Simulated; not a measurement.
# BN, response to strain

Base system: BN (space group P6_3/mmc, No. 194; a = 2.506 Å, c = 6.615 Å; layered, stacked along the Cartesian z axis). Axes: x lies along a and z along c of the hexagonal cell.

Strains are applied to the cell and any free atomic positions relax.

All numbers come from PBE-D3(BJ) (PAW; 420 eV plane waves; spin-orbit coupling left out).

Notes on the quantities. energy relative to the base: free energy F.

```tsv
uniaxial strain ε_xx (%)	energy relative to the base (meV/atom)
0	0.0
0.6	0.9
1.2	3.5
1.8	7.7
2.4	?
3	21.1
```

Question: Fit ΔE = Aε² + Bε³ (ε in %) to the rows shown and predict the withheld row.

Answer: Least squares on the printed values gives A = 2.45 and B = -0.035 meV/atom (largest residual 0.0 meV/atom); this predicts 13.6 meV/atom, and the run gives 13.6 meV/atom, in agreement.

Whether these cells are dynamically stable was not tested.
